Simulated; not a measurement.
# Rh under a change: biaxial strain −0.38 %, plane normal [111], relaxed out of plane

Take Rh in the fcc (Cu type) structure (space group Fm-3m, No. 225; a = 3.8322 Å; relaxed with 0.1 eV smearing) as the base. Axes: x, y, z lie along the cube axes.

One thing is altered: compressive biaxial strain of 0.38 % in the plane normal to [111], as in epitaxy on a mismatched substrate; the out-of-plane cell vector and the atoms relax.

All numbers come from PBE/PAW, spin-orbit coupling left out, earlier PAW set. k-mesh 29×29×29 (Γ-centred); smearing 0.1 eV (Fermi–Dirac).

- Volume per atom = 13.99 Å³ (base 14.07 Å³)
- Space group = R-3m (No. 166) (base Fm-3m (No. 225))
- Energy relative to the base (free energy F) = +0.7 meV/atom
- Pressure (mean of the normal stresses, compression positive) = 1.5 GPa (base 0.0 GPa)
- Band gap = zero (base zero)
- Out-of-plane strain = +0.20 %
- Mean in-plane stress (compression positive) = +2.2 GPa

Final structure (turned so that z lies along the plane normal):

```
Rh
1.0
    2.69945     0.00000     0.00000
    1.34973     2.33779     0.00000
    1.34973    -0.77926     2.21702
Rh
1
Direct
  0.00000   0.00000   0.00000
```

Stability against distortions was not tested. All final runs are without spin polarisation.
